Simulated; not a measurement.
Start from AlSb in the zinc blende structure (space group F-43m, No. 216; a = 6.157 Å). Axes: x, y, z lie along the cube axes.

One thing is altered: uniaxial stress, 2 GPa compression along z, with the cell and atoms free to relax against it.

Levels (PAW, earlier PAW set): PBEsol (420 eV, no spin-orbit coupling); HSE06 (420 eV, scalar-relativistic without spin-orbit coupling).

The geometry is relaxed with PBEsol.

| Property | Value |
|---|---|
| PBEsol lowest conduction level above the VBM at special points | M 0.78 eV; X 1.05 eV; N 1.09 eV; Γ 1.38 eV |

**Question.** How does going to HSE06 change the lowest conduction level above the VBM at special points?

**Answer.** The lowest conduction level above the VBM at special points changes from M 0.78 eV; X 1.05 eV; N 1.09 eV; Γ 1.38 eV to M 1.39 eV; X 1.68 eV; N 1.77 eV; Γ 2.23 eV.

Single points use the geometry relaxed with PBEsol. The hybrid gap comes from the SCF mesh plus the semilocal run's edge points and a few special points and is an upper bound. The levels and masses belong to the bands next to the band gap. Load acts through the strain it causes; cell and atoms are relaxed under it. Beyond what the load breaks, stability against distortions was not tested. Labels are those of the standard path for the cell's own space group.
